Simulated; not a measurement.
Hypothetical diamond V, thickness series

Start from V in the diamond structure (space group Fd-3m, No. 227; a = 5.362 Å; ferromagnetic; a hypothetical phase, not in the database extracts checked). Axes: x, y, z lie along the cube axes.

Free-standing slabs (2 atom(s) a layer) normal to [110] with 15 Å of vacuum; in-plane cell held at bulk. The atoms were relaxed, and the thicker slabs did not stay diamond-like: those of 3 and 5 layers collapsed to much thinner, denser ones, and in those of 2 and 4 layers the layers drew together in pairs, with very short V–V bonds between them.

All numbers come from PBEsol, without spin-orbit coupling.

Computed cases, in order: 1 layer; 2 layers; 3 layers; 4 layers; 5 layers.

### Question
Between which two neighbouring cases do the magnetic moments vanish or appear?

### Answer
Between 1 layer (ferromagnetic) and 2 layers (non-magnetic). The whole series: 1 layer: ferromagnetic; 2 layers: non-magnetic; 3 layers: non-magnetic; 4 layers: non-magnetic; 5 layers: non-magnetic.

The series therefore compares rebuilt slabs, not the effect of thickness alone on the diamond structure. Other magnetic orders were not ruled out. No phonon test of stability was made. Seeded moments were not kept for 2 layers, 3 layers, 4 layers and 5 layers.
